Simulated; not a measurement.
# MgSe: response to strain

Consider MgSe in the rock salt structure (space group Fm-3m, No. 225; a = 5.391 Å). Axes: x, y, z lie along the cube axes.

Strains are applied to the cell and any free atomic positions relax; under biaxial strain the out-of-plane vector relaxes too.

Calculations: LDA (plane waves to 420 eV, PAW, without spin-orbit coupling).

Notes on the quantities. in-plane stress: mean in-plane stress (compression positive).

| variant | ratio −ε⊥/ε∥ | band gap | in-plane stress | smallest direct gap |
|---|---|---|---|---|
| base | – | 1.72 eV | – | 2.60 eV |
| biaxial strain −2.50 %, plane normal [111], relaxed out of plane | 0.60 | 1.61 eV | +4.0 GPa | 2.67 eV |
| biaxial strain −2.08 %, plane normal [111], relaxed out of plane | 0.60 | 1.63 eV | +3.3 GPa | 2.66 eV |
| biaxial strain −1.67 %, plane normal [111], relaxed out of plane | 0.60 | 1.65 eV | +2.6 GPa | 2.66 eV |
| biaxial strain −1.25 %, plane normal [111], relaxed out of plane | 0.60 | 1.67 eV | +1.9 GPa | 2.65 eV |
| biaxial strain −0.83 %, plane normal [111], relaxed out of plane | 0.60 | 1.69 eV | +1.2 GPa | 2.63 eV |
| biaxial strain +0.83 %, plane normal [111], relaxed out of plane | 0.59 | 1.61 eV | -1.2 GPa | 2.43 eV |
| biaxial strain +1.25 %, plane normal [111], relaxed out of plane | 0.59 | 1.56 eV | -1.7 GPa | 2.35 eV |
| biaxial strain +2.08 %, plane normal [111], relaxed out of plane | 0.59 | 1.45 eV | -2.8 GPa | 2.18 eV |
| biaxial strain +2.50 %, plane normal [111], relaxed out of plane | 0.59 | 1.40 eV | -3.3 GPa | 2.10 eV |

No phonon test of stability was made.

The program is a quantum-chemistry and plane-wave code.
